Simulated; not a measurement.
MgH2, pressure series

Start from MgH₂ in the rutile structure (space group P4_2/mnm, No. 136).

```yaml
crystal:
  lattice:
    - [4.47624, 0.00000, 0.00000]
    - [0.00000, 4.47624, 0.00000]
    - [0.00000, 0.00000, 3.00794]
  atoms:
    - { symbol: Mg, position: [0.00000, 0.00000, 0.00000] }
    - { symbol: Mg, position: [0.50000, 0.50000, 0.50000] }
    - { symbol: H, position: [0.30449, 0.30449, 0.00000] }
    - { symbol: H, position: [0.80449, 0.19551, 0.50000] }
    - { symbol: H, position: [0.19551, 0.80449, 0.50000] }
    - { symbol: H, position: [0.69551, 0.69551, 0.00000] }
```

Cell and atoms are relaxed at each pressure.

Calculations: PBEsol (PAW; 420 eV plane waves; no spin-orbit coupling).

Notes on the quantities. enthalpy: H = E + PV relative to the base's energy; band gap: an upper bound: an edge found on the path is not a true extremum; the base alone.

```tsv
change	enthalpy	band gap	shortest interatomic distance
base	–	3.48 eV	3.643 bohr
pressure 0.9 GPa	+0.06 eV/atom	3.48 eV	3.617 bohr
pressure 2.1 GPa	+0.13 eV/atom	3.49 eV	3.586 bohr
pressure 4.5 GPa	+0.27 eV/atom	3.49 eV	3.531 bohr
pressure 9 GPa	+0.52 eV/atom	3.48 eV	3.449 bohr
pressure 15 GPa	+0.84 eV/atom	3.42 eV	3.363 bohr
pressure 30 GPa	+1.55 eV/atom	3.14 eV	3.214 bohr
```

Load acts through the strain it causes; cell and atoms are relaxed under it. Stability against distortions was not tested. No other phases were tried under pressure.
